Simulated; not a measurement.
Starting structure for the (100) surface of bcc V in its 1x1 cell, outermost plane spacing 1.50 Å in the ideal cut.

```yaml
crystal:
  lattice:
    - [2.99718, 0.00000, 0.00000]
    - [0.00000, 2.99718, 0.00000]
    - [0.00000, 0.00000, 26.50000]
  atoms:
    - { symbol: V, position: [0.50000, 0.50000, 0.30207] }
    - { symbol: V, position: [0.00000, 0.00000, 0.35862] }
    - { symbol: V, position: [0.50000, 0.50000, 0.41517] }
    - { symbol: V, position: [0.00000, 0.00000, 0.47172] }
    - { symbol: V, position: [0.50000, 0.50000, 0.52828] }
    - { symbol: V, position: [0.00000, 0.00000, 0.58483] }
    - { symbol: V, position: [0.50000, 0.50000, 0.64138] }
    - { symbol: V, position: [0.00000, 0.00000, 0.69793] }
```

Level of theory: PBE (plane waves to 420 eV, PAW).

Slab: 8 atoms, 10.5 Å thick at the start (thin: gaps and levels are the slab's own); k 13x13x1, smearing 0.1 eV, dipole-corrected; all atoms relaxed; symmetry of the start imposed; no spin, no spin-orbit, no U.

**Question.** Which atoms move most when this structure relaxes, how far, and what energy is gained?

**Answer.** the energy falls by 0.21 eV. Moves over a fifth of the largest (Å, atoms counted from 1):

| atom | Δx | Δy | Δz |
|---|---|---|---|
| V1 | 0.00 | 0.00 | 0.17 |
| V8 | 0.00 | 0.00 | -0.17 |

Path of the relaxation:

```tsv
step	E − E_final (eV)	largest force component (eV/Å)
1	0.209	0.962
2	0.017	0.342
3	0.001	0.082
4	0.000	0.006
5	0.000	0.006
```
